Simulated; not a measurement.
End structure of NH3 on the 1x1 (10-10) surface of wurtzite ZnO (cut with top plane O + Zn), one in a 2x1 cell, started at the site 'top Zn':

Host crystal: wurtzite ZnO, with a band gap (PBE, scalar-relativistic without spin-orbit coupling).

```yaml
crystal:
  lattice:
    - [6.55898, 0.00000, 0.00000]
    - [0.00000, 5.29379, 0.00000]
    - [0.00000, 0.00000, 28.50000]
  atoms:
    - { symbol: O, position: [0.25000, 0.37743, 0.33452] }
    - { symbol: O, position: [0.75000, 0.37743, 0.33452] }
    - { symbol: Zn, position: [0.25000, 0.03125, 0.34633] }
    - { symbol: Zn, position: [0.75000, 0.03125, 0.34633] }
    - { symbol: O, position: [0.00000, 0.87215, 0.36753] }
    - { symbol: O, position: [0.50000, 0.87215, 0.36753] }
    - { symbol: Zn, position: [0.00000, 0.49479, 0.36289] }
    - { symbol: Zn, position: [0.50000, 0.49479, 0.36289] }
    - { symbol: O, position: [0.00000, 0.37176, 0.43285] }
    - { symbol: O, position: [0.50000, 0.37176, 0.43285] }
    - { symbol: Zn, position: [0.00000, 0.99599, 0.43628] }
    - { symbol: Zn, position: [0.50000, 0.99599, 0.43628] }
    - { symbol: O, position: [0.25000, 0.87015, 0.46746] }
    - { symbol: O, position: [0.75000, 0.87015, 0.46746] }
    - { symbol: Zn, position: [0.25000, 0.49048, 0.46515] }
    - { symbol: Zn, position: [0.75000, 0.49048, 0.46515] }
    - { symbol: O, position: [0.25025, 0.36935, 0.53153] }
    - { symbol: O, position: [0.75034, 0.37197, 0.53216] }
    - { symbol: Zn, position: [0.25018, 0.99224, 0.53381] }
    - { symbol: Zn, position: [0.75028, 0.99420, 0.53379] }
    - { symbol: O, position: [0.00020, 0.87169, 0.56549] }
    - { symbol: O, position: [0.50023, 0.87164, 0.56545] }
    - { symbol: Zn, position: [0.00332, 0.49549, 0.56311] }
    - { symbol: Zn, position: [0.49727, 0.49543, 0.56307] }
    - { symbol: O, position: [0.00344, 0.37351, 0.63044] }
    - { symbol: O, position: [0.49759, 0.37342, 0.63037] }
    - { symbol: Zn, position: [0.00016, 0.99425, 0.63321] }
    - { symbol: Zn, position: [0.50058, 0.99414, 0.63313] }
    - { symbol: O, position: [0.25037, 0.87711, 0.66430] }
    - { symbol: O, position: [0.75030, 0.87670, 0.66365] }
    - { symbol: Zn, position: [0.25053, 0.51524, 0.66319] }
    - { symbol: Zn, position: [0.75044, 0.53175, 0.64828] }
    - { symbol: N, position: [0.25184, 0.28523, 0.72240] }
    - { symbol: H, position: [0.37861, 0.30103, 0.74295] }
    - { symbol: H, position: [0.12711, 0.30140, 0.74359] }
    - { symbol: H, position: [0.25106, 0.10300, 0.70659] }
```

Model: 36-atom slab, 9.4 Å thick at the start under the adsorbate (thin: gaps and levels are the slab's own), 3x4x1 mesh, Fermi-Dirac 0.01 eV, dipole correction, 16 atoms held, the rest relaxed; no symmetry held; no spin, no spin-orbit, no U. At the end it is bonded to Zn. In D3-corrected PBE it is, or lies within 0.03 eV of, the lowest of the starts that converged.

A negative adsorption energy means that the adsorbate is more stable on the surface than in its reference.

Q: Give the change of the step from the bottom to the top vacuum level, against the clean slab at the level PBE with D3(BJ) dispersion.

A: -2.06 eV

Q: Estimate the adsorption energy against NH3(g) that PBE with D3(BJ) dispersion returns for this input.

A: -1.25 eV
